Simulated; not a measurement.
# NiSi2: thickness series

The parent structure is NiSi₂ (space group Fm-3m, No. 225; a = 5.445 Å; non-magnetic). Axes: x, y, z lie along the cube axes.

Free-standing slabs (3 atom(s) a layer) normal to [111] with 15 Å of vacuum; in-plane cell held at bulk.

Level of theory: PBE, PAW, 420 eV (no SOC).

Candidates:
(a) 2 layers
(b) 6 layers
(c) 1 layer

Before the change:

Shortest interatomic distance: 2.358 Å

Question: Order them by shortest interatomic distance, highest first.

Answer: (a) 2 layers (2.326 Å), (b) 6 layers (2.313 Å), (c) 1 layer (2.292 Å)

Stability against distortions was not tested. Seeded moments were not kept for the base. All final runs are without spin polarisation.
